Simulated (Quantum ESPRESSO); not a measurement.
**Quantum ESPRESSO run on TiOF (Pmmn, 6 atoms in the cell): self-consistent single point**

Computed with LDA (PZ), GBRV 1.5 ultrasoft (LDA) pseudopotentials (plane waves; Quantum ESPRESSO 7.5).

Input:

```fortran
&control
    calculation = 'scf'
    prefix = 'TiOF'
    outdir = './work'
    pseudo_dir = './'
    verbosity = 'high'
    tprnfor = .true.
    tstress = .true.
/
&system
    ibrav = 8
    celldm(1) = 5.77279206
    celldm(2) = 1.3209638507
    celldm(3) = 2.1297486276
    nat = 6
    ntyp = 3
    ecutwfc = 50
    ecutrho = 400
    occupations = 'smearing'
    smearing = 'marzari-vanderbilt'
    degauss = 0.0036749
/
&electrons
    conv_thr = 1e-10
    mixing_beta = 0.5
/
ATOMIC_SPECIES
Ti    47.8670  ti_lda_v1.4.uspp.F.UPF
O     15.9990  o_lda_v1.2.uspp.F.UPF
F     18.9984  f_lda_v1.4.uspp.F.UPF
ATOMIC_POSITIONS bohr
Ti    2.88639603    0.00000000    7.52453862
Ti    0.00000000    3.81282481    4.77005734
O     0.00000000    0.00000000    4.89460160
O     2.88639603    3.81282481    7.39999436
F     0.00000000    0.00000000    9.99931784
F     2.88639603    3.81282481    2.29527812
K_POINTS automatic
7 6 3  0 0 0
```

Output, abridged:

```
     G-vector sticks info
     --------------------
     sticks:   dense  smooth     PW     G-vecs:    dense   smooth      PW
     Sum        1405     695    205                73123    25817    4183

     bravais-lattice index     =            8
     lattice parameter (alat)  =       5.7728  a.u.
     unit-cell volume          =     541.2240 (a.u.)^3
     number of atoms/cell      =            6
     number of atomic types    =            3
     number of electrons       =        50.00
     number of Kohn-Sham states=           30
     kinetic-energy cutoff     =      50.0000  Ry
     charge density cutoff     =     400.0000  Ry
     scf convergence threshold =      1.0E-10
     mixing beta               =       0.5000
     number of iterations used =            8  plain     mixing
     Exchange-correlation=  SLA  PZ   NOGX NOGC
                           (   1   1   0   0   0   0   0)

     crystal axes: (cart. coord. in units of alat)
               a(1) = (   1.000000   0.000000   0.000000 )
               a(2) = (   0.000000   1.320964   0.000000 )
               a(3) = (   0.000000   0.000000   2.129749 )

     reciprocal axes: (cart. coord. in units 2 pi/alat)
               b(1) = (  1.000000  0.000000  0.000000 )
               b(2) = (  0.000000  0.757023  0.000000 )
               b(3) = (  0.000000  0.000000  0.469539 )

     ./ti_lda_v1.4.uspp.F.UPF
     Pseudo is Ultrasoft + core correction, Zval = 12.0
     Using radial grid of  851 points,  6 beta functions with:
     Q(r) pseudized with  6 coefficients,  rinner =    1.000   1.000   1.000
                                                       1.000   1.000

     ./o_lda_v1.2.uspp.F.UPF
     Pseudo is Ultrasoft + core correction, Zval =  6.0
     Using radial grid of  737 points,  5 beta functions with:
     Q(r) pseudized with  8 coefficients,  rinner =    0.900   0.900   0.900
   [... lines left out ...]

   Crystallographic axes

     site n.     atom                  positions (cryst. coord.)
         1        Ti     tau(   1) = (  0.5000000  0.0000000  0.6120200  )
         2        Ti     tau(   2) = (  0.0000000  0.5000000  0.3879800  )
         3        O      tau(   3) = (  0.0000000  0.0000000  0.3981100  )
         4        O      tau(   4) = (  0.5000000  0.5000000  0.6018900  )
         5        F      tau(   5) = (  0.0000000  0.0000000  0.8133100  )
         6        F      tau(   6) = (  0.5000000  0.5000000  0.1866900  )

     number of k points=    32  Marzari-Vanderbilt smearing, width (Ry)=  0.0037
                       cart. coord. in units 2pi/alat
        k(    1) = (   0.0000000   0.0000000   0.0000000), wk =   0.0158730
        k(    2) = (   0.0000000   0.0000000   0.1565130), wk =   0.0317460
        k(    3) = (   0.0000000   0.1261705   0.0000000), wk =   0.0317460
   [... 29 lines left out ...]

     Dense  grid:    73123 G-vectors     FFT dimensions: (  40,  50,  80)

     Smooth grid:    25817 G-vectors     FFT dimensions: (  30,  36,  60)

     Initial potential from superposition of free atoms

     starting charge      47.9999, renormalised to      50.0000

     negative rho (up, down):  1.257E-03 0.000E+00
     Self-consistent Calculation

     iteration #  1     ecut=    50.00 Ry     beta= 0.50
     Davidson diagonalization with overlap

---- Real-time Memory Report at c_bands before calling an iterative solver
           274 MiB given to the printing process from OS
            97 MiB allocation reported by mallinfo(arena+hblkhd)
------------------
     ethr =  1.00E-02,  avg # of iterations =  2.0

     negative rho (up, down):  1.175E-03 0.000E+00

     total energy              =    -400.63531401 Ry
     estimated scf accuracy    <       0.69622098 Ry

     iteration #  2     ecut=    50.00 Ry     beta= 0.50
     Davidson diagonalization with overlap

---- Real-time Memory Report at c_bands before calling an iterative solver
           336 MiB given to the printing process from OS
           119 MiB allocation reported by mallinfo(arena+hblkhd)
------------------
     ethr =  1.39E-03,  avg # of iterations =  3.9

     negative rho (up, down):  1.100E-03 0.000E+00

     total energy              =    -400.79967374 Ry
   [... lines left out ...]
     estimated scf accuracy    <       0.01621811 Ry

   [... 9 blocks of this kind left out ...]

     iteration # 13     ecut=    50.00 Ry     beta= 0.50
     Davidson diagonalization with overlap

---- Real-time Memory Report at c_bands before calling an iterative solver
           346 MiB given to the printing process from OS
           125 MiB allocation reported by mallinfo(arena+hblkhd)
------------------
     ethr =  2.11E-12,  avg # of iterations =  4.6

     negative rho (up, down):  9.934E-04 0.000E+00

     total energy              =    -400.92266139 Ry
     estimated scf accuracy    <          3.9E-10 Ry

     iteration # 14     ecut=    50.00 Ry     beta= 0.50
     Davidson diagonalization with overlap

---- Real-time Memory Report at c_bands before calling an iterative solver
           347 MiB given to the printing process from OS
           125 MiB allocation reported by mallinfo(arena+hblkhd)
------------------
     ethr =  7.90E-13,  avg # of iterations =  2.0

     negative rho (up, down):  9.934E-04 0.000E+00
     End of self-consistent calculation

          k = 0.0000 0.0000 0.0000 (  3267 PWs)   bands (ev):

   -50.4708 -50.3761 -27.2049 -27.0935 -27.0668 -27.0256 -26.8717 -26.7574
   -16.8170 -16.7160 -12.6551 -12.2361   0.0773   0.1721   0.6081   0.6348
     0.7851   1.4553   1.7876   2.1056   2.4159   2.8391   3.0099   3.1415
     6.9311   7.0134   7.6909   7.9667   8.5681   8.7173

     occupation numbers
     1.0000   1.0000   1.0000   1.0000   1.0000   1.0000   1.0000   1.0000
     1.0000   1.0000   1.0000   1.0000   1.0000   1.0000   1.0000   1.0000
     1.0000   1.0000   1.0000   1.0000   1.0000   1.0000   1.0000   1.0000
     1.0000   1.0000   0.0000   0.0000   0.0000   0.0000

          k = 0.0000 0.0000 0.1565 (  3254 PWs)   bands (ev):

   -50.4708 -50.3761 -27.2047 -27.0935 -27.0670 -27.0256 -26.8717 -26.7574
   -16.7922 -16.7404 -12.6564 -12.2370   0.0034   0.3989   0.5762   0.6617
     0.8078   1.3451   1.8910   2.1183   2.3717   2.5996   3.0047   3.1287
     6.9314   7.0607   7.6859   7.9553   8.5718   8.7168

     occupation numbers
     1.0000   1.0000   1.0000   1.0000   1.0000   1.0000   1.0000   1.0000
     1.0000   1.0000   1.0000   1.0000   1.0000   1.0000   1.0000   1.0000
     1.0000   1.0000   1.0000   1.0000   1.0000   1.0000   1.0000   1.0000
     1.0000   1.0000   0.0000   0.0000   0.0000   0.0000

   [... 30 blocks of this kind left out ...]

     the Fermi energy is     7.3184 ev

!    total energy              =    -400.92266139 Ry
     estimated scf accuracy    <          3.6E-11 Ry
     smearing contrib. (-TS)   =      -0.00005130 Ry
     internal energy E=F+TS    =    -400.92261010 Ry

     The total energy is F=E-TS. E is the sum of the following terms:
     one-electron contribution =    -288.65255843 Ry
     hartree contribution      =     162.98010174 Ry
     xc contribution           =     -68.37979132 Ry
     ewald contribution        =    -206.87036209 Ry

     convergence has been achieved in  14 iterations

     negative rho (up, down):  9.934E-04 0.000E+00

     Forces acting on atoms (cartesian axes, Ry/au):

     atom    1 type  1   force =     0.00000000    0.00000000   -0.00323462
     atom    2 type  1   force =     0.00000000    0.00000000    0.00323462
     atom    3 type  2   force =     0.00000000    0.00000000    0.01938839
     atom    4 type  2   force =     0.00000000    0.00000000   -0.01938839
     atom    5 type  3   force =     0.00000000    0.00000000   -0.02843715
     atom    6 type  3   force =     0.00000000    0.00000000    0.02843715

     Total force =     0.048889     Total SCF correction =     0.000015

     negative rho (up, down):  9.934E-04 0.000E+00
          total   stress  (Ry/bohr**3)                   (kbar)     P=     -103.30
  -0.00073863   0.00000000   0.00000000         -108.66        0.00        0.00
   0.00000000  -0.00077297   0.00000000            0.00     -113.71        0.00
   0.00000000   0.00000000  -0.00059500            0.00        0.00      -87.53

   JOB DONE.
```

The run converged in 14 iterations.

The starting cell comes from a database of computed structures (which also holds hypothetical and non-ambient phases and stackings), without a prior relaxation at this level. Spin polarisation is off, so a magnetic state, if there is one, cannot be reached. With a pressure of about -10 GPa the cell is away from its equilibrium volume at this level.

Cost on one core of a shared machine: roughly 90 s.
